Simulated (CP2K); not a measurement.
# Predicting one run from its neighbours: the energy of slabs against their depth, the (110) slab of BAs (cut from a parent of space group no. 216; 16 atoms in the cell)

```
CELL_PARAMETERS angstrom
      4.76566     0.00000     0.00000
      0.00000     3.36983     0.00000
      0.00000     0.00000    25.79439
ATOMIC_POSITIONS crystal
  As 0.25000 0.75000 0.27138
  As 0.75000 0.25000 0.33670
  As 0.25000 0.75000 0.40202
  As 0.75000 0.25000 0.46734
  As 0.25000 0.75000 0.53266
  As 0.75000 0.25000 0.59798
  As 0.25000 0.75000 0.66330
  As 0.75000 0.25000 0.72862
  B  0.00000 0.75000 0.33670
  B  0.50000 0.25000 0.27138
  B  0.00000 0.75000 0.46734
  B  0.50000 0.25000 0.40202
  B  0.00000 0.75000 0.59798
  B  0.50000 0.25000 0.53266
  B  0.00000 0.75000 0.72862
  B  0.50000 0.25000 0.66330
```
(The smallest cell of the table.)

Computed with PBE, GPW, DZVP-MOLOPT-SR-GTH basis, GTH-PBE potentials (GTH_POTENTIALS) (CP2K 2026.2).

Base settings: CUTOFF = 400 Ry; REL_CUTOFF = 50 Ry; SMEAR/METHOD = FERMI_DIRAC; ELECTRONIC_TEMPERATURE = 232.09 K; KPOINTS/SCHEME = MONKHORST-PACK 3 3 1; XC_FUNCTIONAL = PBE; As/BASIS_SET = DZVP-MOLOPT-SR-GTH-q5; As/POTENTIAL = GTH-PBE-q5; B/BASIS_SET = DZVP-MOLOPT-SR-GTH-q3; B/POTENTIAL = GTH-PBE-q3.

The starting cell has typed, rounded lattice constants, without a prior relaxation at this level. The slab is cut from that crystal, and its faces are unrelaxed. Its lattice was rescaled by up to half a per cent. Spin polarisation is off, though cut faces can carry moments; the slab shows no gap. Values carry the incompleteness of an atom-centred basis. Forces in the cell shown exceed 1 eV/Å. Without a gap this mesh is coarse (it stands for a supercell whose shortest in-plane vector is 10 Å).

Deep slabs follow E = 2Aγ + N·e, so a straight line through E against N gives the surface energy without a separate bulk run; a round N·e is taken off to keep the numbers short. The area A is 16.059 Å².

| atoms N | E − N·(-124.212 eV) (eV) |
|---|---|
| 16 | 2.5633 |
| 20 | ? |
| 24 | 1.5347 |
| 28 | 1.0213 |
| 36 | -0.0041 |

Problem. Fit the line to the 4 rows given and predict the withheld one.

Solution. Means: x̄ = 26.000, ȳ = 1.2788. Σ(x − x̄)(y − ȳ) = -26.70 and Σ(x − x̄)² = 208.0, so b = -0.1284 and a = ȳ − b·x̄ = 4.6172; γ = a/2A = 2.303 J/m² (unrelaxed) and e = -124.3404 eV per atom. The largest residual of the fitted rows is 0.0011. At x = 20 the line gives 2.0492 eV. The run gave 2.0491 eV, a miss of 0.0001 eV. The table is a window of a longer ladder. The rows were chosen because the form fits them, the withheld one included, so this shows the method and is no test of the form.

Left out of this page: 2 runs of the series outside the window shown, repeating another row's setting, or not comparable.
